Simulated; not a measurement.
**Amorphous In₂₄O₃₆**

It comes from a melt-quench run on a machine-learned potential (CHGNet), relaxed afterwards by DFT. O atoms were pushed apart under 1.9 Å during the dynamics, to hinder bonds among them. The hot cell started wider than the set density and was brought back towards it in steps. It is the lowest in DFT energy of 2 quenches. It is a model cell: composition and starting density were chosen by hand, and all elements were melted together. No dispersion term was used.

Methods: PBE, scalar-relativistic without spin-orbit coupling; r2SCAN, scalar-relativistic without spin-orbit coupling; HSE06, scalar-relativistic without spin-orbit coupling. Geometry, pressure, stress and energy are those of the PBE run. Its sampling: a 2×2×2 Γ-centred mesh; Fermi-Dirac width 0.02 eV; no spin polarisation. Other functionals are single points at the zone centre (r2SCAN at 500 eV; exact exchange cut at the cell's faces), free to take moments where seeds were set. At PBE the levels at the filled edge of the gap are localised (band-tail or defect states).

* **Number of atoms in the cell**: 60
* **Density (volume relaxed, without dispersion)**: 6.30 g/cm^3
* **Volume per atom**: 14.63 Å³
* **Pressure on a 2×2×2 Γ-centred mesh**: 0.02 GPa
* **Largest force and stress component on that mesh (the relaxation ran on the zone centre alone)**: 0.09 eV/Å and 1.4 GPa
* **Energy relative to bixbyite In2O3 (lowest mix at this level among the phases computed, not always the ambient ones)**: 0.173 eV/atom
* **Level gap on a 2×2×2 Γ-centred mesh (PBE)**: 0.47 eV
* **Level gap at the zone centre (PBE)**: 0.46 eV
* **Level gap at the zone centre (r2SCAN)**: 0.92 eV
* **Level gap at the zone centre (HSE06)**: 1.90 eV

Cut-offs for bonds: In-In 3.12 Å, In-O 2.72 Å, O-O 1.58 Å. Two cations that share two anions don't count as bonded, nor two that share one unless they lie closer than In-In 3.04 Å.

```json
{
  "Mean coordination of In by anions": "5.33 (1 with 4, 14 with 5, 9 with 6)",
  "Mean coordination of O": "3.56 (16 with 3, 20 with 4)",
  "Mean In-O bond": "2.200 Å (spread 0.116 Å, 128 counted)",
  "Bond angle at In": "mean 105.0°, spread 27.7°"
}
```

Its density started from a set value of 6.28 g/cm³. Cooling (nominally 180 K/ps over its main leg) ran many orders faster than in experiment, which tends to leave more defects and strain. A cell of this size samples the disorder only roughly. The volume was free in the relaxation, at fixed shape. Stress components on the final sampling reach 1.4 GPa.
